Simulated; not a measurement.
Start from MgF₂ in the rutile structure (space group P4_2/mnm, No. 136; a = 4.6260 Å, c = 3.0492 Å).

Calculations: unnamed code, r2SCAN, PAW, cutoff 500 eV, spin-orbit coupling left out, earlier PAW set.

Base values:

The valence-band top at Γ is 0.00, -0.32, -0.32 eV and the lattice parameter a is 4.626 Å.

It is then changed as follows: cell and atoms relaxed at a pressure of 100 GPa.

Estimate the effect on the valence-band top at Γ.

The valence-band top at Γ (three highest levels, from the VBM) changes from 0.00, -0.32, -0.32 eV to 0.00, -0.33, -0.33 eV.

Estimate the effect on the lattice parameter a.

The lattice parameter a decreases by 0.602 Å, from 4.626 Å to 4.024 Å.

The levels and masses belong to the bands next to the band gap. Load acts through the strain it causes; cell and atoms are relaxed under it. No phonon test of stability was made. The cell at 100 GPa is still tetragonal rutile and is hypothetical: real MgF₂ leaves this structure at far lower pressure, first for the orthorhombic CaCl₂ type and then for denser phases, which were not computed.
